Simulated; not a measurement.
## CsSnI3, alloy series

Take CsSnI₃ in the cubic perovskite structure (space group Pm-3m, No. 221; a = 6.1304 Å) as the base.

The other end (x = 1) is CsMoI$_{3}$ in the cubic perovskite structure (space group Pm-3m, No. 221; ferromagnetic; a hypothetical phase, not in the database extracts checked): 37.81 Å³/atom, gap zero; this end may not be an ambient phase.

Mo replaces a fraction x of Sn; each row is one arrangement (x, atoms in the cell, starting space group or random), fully relaxed.

Method: PBEsol, scalar-relativistic without spin-orbit coupling.

Notes on the quantities. mixing energy: to 0.01 eV only: unlike meshes or grids; against an end that may be hypothetical.

```json
[
 {"variant": "base", "mixing energy": "–", "largest site moment": "0.00 μB", "volume per atom": "46.08 Å³"},
 {"variant": "x(Mo) = 0.5, 10 atoms, P4/mmm (arrangement B)", "mixing energy": "+0.01 eV/atom", "largest site moment": "2.85 μB", "volume per atom": "41.96 Å³"},
 {"variant": "x(Mo) = 0.5, 10 atoms, P4/mmm (arrangement A)", "mixing energy": "+0.01 eV/atom", "largest site moment": "2.76 μB", "volume per atom": "41.87 Å³"},
 {"variant": "x(Mo) = 0.5, 10 atoms, Fm-3m", "mixing energy": "0.00 eV/atom", "largest site moment": "…", "volume per atom": "…"}
]
```

### Question
What belongs in the blanks?

### Answer

- x(Mo) = 0.5, 10 atoms, Fm-3m, largest site moment: 2.66 μB
- x(Mo) = 0.5, 10 atoms, Fm-3m, volume per atom: 41.77 Å³

The magnetic state is the one reached from the starting moments; the real material's order can differ, and small cells can't hold many antiferromagnetic ones. These are small ordered cells, not random alloys; other orderings at the same x differ. With I present, leaving out spin-orbit coupling can change the band edges. Stability against distortions was not tested. Many cubic perovskites are stable only at high temperature; tilts and polar distortions were not tested. A zero or small gap of CsSnI3 can be the functional's error rather than a property of the material.
